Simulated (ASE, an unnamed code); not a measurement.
A thermal frame of SnTe, cell Sn32Te32, first heated far above this temperature, then brought to it [in the CHGNet run: it was liquid; mean temperature 1179 K (target 1150 K); density 5.28 g/cm³, volume +23 % from the start crystal's], from MD with the machine-learned potential CHGNet 0.3.0 in ASE at 1150 K. Level of theory: PBE, large-core Te (plane waves, PAW; the unnamed code).

```json
{
  "plane_wave_cutoff": "420 eV",
  "k-points": "one point, (1/4, 1/4, 1/4)",
  "Fermi-Dirac width": "0.099 eV",
  "spin": "not polarised; no spin-orbit coupling"
}
```

A check of the k-sampling: on the last frame of the same run a denser mesh moved the PBE, large-core Te forces by 0.038 eV/Å rms, the static pressure by 0.02 GPa and the free energy by 1 meV/atom. Warnings of the run: datasets by core. CHGNet's forces on these frames are only 0.66 times the DFT ones, so the DFT forces on this liquid frame are probably larger than on frames from DFT's own dynamics at this temperature.

```
CELL_PARAMETERS angstrom
     13.53005     0.00000     0.00000
      0.00000    13.53005     0.00000
      0.00000     0.00000    13.53005
ATOMIC_POSITIONS crystal
  Sn 0.05907 0.13121 0.94324
  Te 0.14550 0.76326 0.05087
  Sn 0.15306 0.34752 0.61046
  Te 0.04527 0.95349 0.47873
  Sn 0.33369 0.81154 0.42300
  Te 0.38561 0.13003 0.80820
  Sn 0.61207 0.00572 0.93648
  Te 0.17187 0.56716 0.48107
  Sn 0.81022 0.11314 0.16856
  Te 0.16775 0.92610 0.78749
  Sn 0.29685 0.50250 0.69042
  Te 0.70969 0.02872 0.71739
  Sn 0.00481 0.85790 0.90584
  Te 0.80775 0.32512 0.23330
  Sn 0.36434 0.50239 0.14942
  Te 0.02683 0.45221 0.78540
  Sn 0.97731 0.63360 0.70533
  Te 0.27905 0.28519 0.05439
  Sn 0.00323 0.93313 0.20251
  Te 0.40038 0.63154 0.32168
  Sn 0.27799 0.43959 0.35239
  Te 0.04422 0.44553 0.19942
  Sn 0.16011 0.81206 0.57513
  Te 0.81616 0.05828 0.38589
  Sn 0.88099 0.70791 0.52467
  Te 0.23628 0.61476 0.86780
  Sn 0.54670 0.46505 0.41180
  Te 0.35979 0.72322 0.75235
  Sn 0.88215 0.21314 0.92521
  Te 0.92264 0.65818 0.03460
  Sn 0.03545 0.41703 0.41138
  Te 0.70277 0.68419 0.45513
  Sn 0.49056 0.92651 0.74826
  Te 0.72946 0.64665 0.74040
  Sn 0.51691 0.25560 0.96541
  Te 0.69206 0.31607 0.88753
  Sn 0.45745 0.11054 0.44025
  Te 0.51545 0.90022 0.55101
  Sn 0.14121 0.15009 0.71462
  Te 0.55060 0.16963 0.17884
  Sn 0.64709 0.90502 0.38451
  Te 0.94764 0.17738 0.64669
  Sn 0.62514 0.47447 0.65487
  Te 0.88895 0.97528 0.02404
  Sn 0.58335 0.42429 0.16393
  Te 0.28962 0.99932 0.31439
  Sn 0.18015 0.78749 0.26059
  Te 0.31462 0.27212 0.47554
  Sn 0.25535 0.06509 0.99187
  Te 0.52053 0.58209 0.02340
  Sn 0.60430 0.97242 0.17315
  Te 0.44067 0.91146 0.02181
  Sn 0.61927 0.75728 0.92313
  Te 0.78463 0.48444 0.43129
  Sn 0.79692 0.52411 0.89342
  Te 0.10640 0.11247 0.20416
  Sn 0.81860 0.36688 0.70285
  Te 0.58873 0.27253 0.56128
  Sn 0.34924 0.17155 0.22513
  Te 0.97706 0.77016 0.33591
  Sn 0.90940 0.88359 0.60448
  Te 0.34123 0.39698 0.88333
  Sn 0.80157 0.53305 0.23814
  Te 0.68231 0.73328 0.15439
```

### Question
Give the forces on all atoms (eV/Å), the static pressure (no kinetic part).

### Answer

```tsv
atom	Fx Fy Fz
Sn1	1.575 -0.553 0.191
Te2	-0.176 0.120 0.075
Sn3	-0.310 -0.082 -0.148
Te4	0.757 1.468 -0.701
Sn5	0.426 0.195 0.498
Te6	0.033 -0.081 0.320
Sn7	0.571 0.532 -0.376
Te8	-0.361 0.651 0.702
Sn9	-0.416 0.524 0.812
Te10	0.287 0.544 -0.682
Sn11	0.284 0.103 0.013
Te12	-0.206 -0.427 0.347
Sn13	0.229 -1.585 -0.736
Te14	0.074 -0.747 -0.190
Sn15	-0.372 -0.174 -0.241
Te16	-0.470 -0.845 0.190
Sn17	0.020 1.060 0.225
Te18	-0.392 -0.236 0.023
Sn19	0.082 0.148 -0.196
Te20	0.562 0.258 0.147
Sn21	-0.037 -0.106 -0.736
Te22	0.148 0.016 0.681
Sn23	0.243 -0.569 0.918
Te24	-0.523 -0.523 -0.343
Sn25	1.288 -1.456 -0.475
Te26	-0.434 -0.218 0.013
Sn27	0.280 -0.434 0.168
Te28	0.578 0.203 -0.261
Sn29	-1.789 0.291 -0.157
Te30	-0.243 0.117 -0.149
Sn31	-0.606 -0.312 -0.335
Te32	-2.061 0.478 -0.746
Sn33	0.061 0.713 1.372
Te34	0.451 0.891 -0.010
Sn35	-1.553 -0.562 0.222
Te36	0.955 0.485 -0.783
Sn37	0.668 0.121 0.209
Te38	-0.580 -0.009 -1.044
Sn39	0.403 -0.472 0.662
Te40	0.352 1.035 0.139
Sn41	0.989 0.102 -0.450
Te42	-0.974 0.096 -0.037
Sn43	-0.721 -0.485 -0.580
Te44	-0.668 0.616 -0.439
Sn45	0.098 -0.326 0.241
Te46	-0.292 -1.249 0.454
Sn47	0.096 -0.206 -0.192
Te48	-0.115 -0.134 0.276
Sn49	1.054 -0.214 -0.236
Te50	0.416 0.147 -0.496
Sn51	0.258 -1.362 -0.292
Te52	-0.079 -0.184 0.383
Sn53	-0.152 0.178 0.648
Te54	0.014 -0.944 1.511
Sn55	0.774 0.026 0.832
Te56	-0.262 0.676 -0.566
Sn57	0.585 -0.573 -0.051
Te58	-0.051 -0.060 -0.314
Sn59	-0.295 1.073 0.025
Te60	-0.509 -1.094 0.010
Sn61	-0.846 1.940 2.245
Te62	0.443 0.027 -0.210
Sn63	0.475 1.195 -1.802
Te64	-0.034 0.194 -0.579
```
- static pressure (no kinetic part): 0.80 GPa
